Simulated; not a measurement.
A structure of Sr(Zr,Ge)O3 alloy cell Sr2ZrGeO6 (perovskite start) off equilibrium:

```yaml
crystal:
  lattice:
    - [4.01251, 4.01244, -0.00031]
    - [-4.01390, 4.01383, -0.00232]
    - [0.00200, -0.00263, 8.03071]
  atoms:
    - { symbol: Sr, position: [0.99983, 0.99423, 0.00200] }
    - { symbol: Sr, position: [0.00096, 0.99469, 0.50220] }
    - { symbol: Sr, position: [0.50102, 0.49481, 0.00245] }
    - { symbol: Sr, position: [0.50195, 0.49641, 0.50169] }
    - { symbol: Ge, position: [0.50150, 0.99494, 0.25126] }
    - { symbol: Zr, position: [0.50076, 0.99613, 0.75162] }
    - { symbol: Zr, position: [0.00164, 0.49479, 0.25160] }
    - { symbol: Ge, position: [0.00102, 0.49609, 0.75193] }
    - { symbol: O, position: [0.49943, 0.99288, 0.01231] }
    - { symbol: O, position: [0.50324, 0.99797, 0.49042] }
    - { symbol: O, position: [0.00250, 0.49869, 0.99062] }
    - { symbol: O, position: [0.99905, 0.49442, 0.51242] }
    - { symbol: O, position: [0.26847, 0.74989, 0.25309] }
    - { symbol: O, position: [0.23908, 0.73608, 0.74980] }
    - { symbol: O, position: [0.73551, 0.23921, 0.24905] }
    - { symbol: O, position: [0.76264, 0.25633, 0.75358] }
    - { symbol: O, position: [0.25689, 0.22836, 0.25017] }
    - { symbol: O, position: [0.24045, 0.25758, 0.75139] }
    - { symbol: O, position: [0.74612, 0.76136, 0.25144] }
    - { symbol: O, position: [0.76127, 0.73456, 0.75141] }
```

Level of theory: PBE (plane waves to 420 eV, PAW). Scalar-relativistic, without spin–orbit coupling. Its k-point mesh 4×4×3, Fermi–Dirac width 0.01 eV.

**Question.** What forces act on the atoms (eV/Å, in the order given), and what is the pressure?

**Answer.** 
| atom | Fx | Fy | Fz |
|---|---|---|---|
| Sr1 | 0.008 | 0.020 | -0.014 |
| Sr2 | -0.007 | 0.008 | -0.004 |
| Sr3 | -0.013 | 0.017 | -0.029 |
| Sr4 | 0.009 | -0.015 | 0.014 |
| Ge5 | -0.012 | -0.004 | 0.013 |
| Zr6 | 0.011 | -0.006 | 0.009 |
| Zr7 | -0.007 | 0.002 | 0.000 |
| Ge8 | 0.006 | -0.016 | -0.031 |
| O9 | 0.008 | 0.007 | -0.263 |
| O10 | -0.002 | -0.004 | 0.249 |
| O11 | 0.015 | 0.006 | 0.271 |
| O12 | 0.018 | -0.016 | -0.267 |
| O13 | 0.010 | -0.255 | 0.028 |
| O14 | 0.002 | 0.257 | -0.027 |
| O15 | -0.029 | 0.256 | 0.004 |
| O16 | 0.001 | -0.272 | 0.005 |
| O17 | -0.272 | -0.012 | 0.037 |
| O18 | 0.268 | 0.023 | 0.010 |
| O19 | 0.248 | 0.017 | 0.010 |
| O20 | -0.263 | -0.014 | -0.015 |

Pressure: -1.88 GPa.
